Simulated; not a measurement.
# Size of the site moment on Fe (μB) in related cells

Cell A: Fe (bcc, Im-3m), 1 atom in the cell, k-point mesh 30×30×30 on the run's own vectors. Conventional cell: a = 2.8319 Å, b = 2.8319 Å, c = 2.8319 Å, α = 90.00°, β = 90.00°, γ = 90.00°.

Cell B: Fe4N (Pm-3m), 5 atoms in the cell, k-point mesh 14×14×14 on the run's own vectors. Conventional cell: a = 3.781 Å, b = 3.781 Å, c = 3.781 Å, α = 90.00°, β = 90.00°, γ = 90.00°.

Computed with an electronic-structure code (plane waves, PAW), the program's default PAW set, cutoff 420 eV. The structures are at rest with PBE. Neutral cells; Fermi-Dirac smearing of at most 0.10 eV in the solids, energies taken to zero width. No structure search was made; lower ones may exist. The d electrons get no Hubbard U. No search over spin orders was made beyond those shown. A dispersion term ran beside these levels; it doesn't touch the electrons. Spin density integrated in a sphere around each atom; mean over the atoms, with the range where they differ.

```tsv
cell	PBE
A	2.21
B	2.31 (2.08 to 2.98)
```

With PBE the value of B exceeds that of A by 0.1 μB.

The program is a quantum-chemistry and plane-wave code.
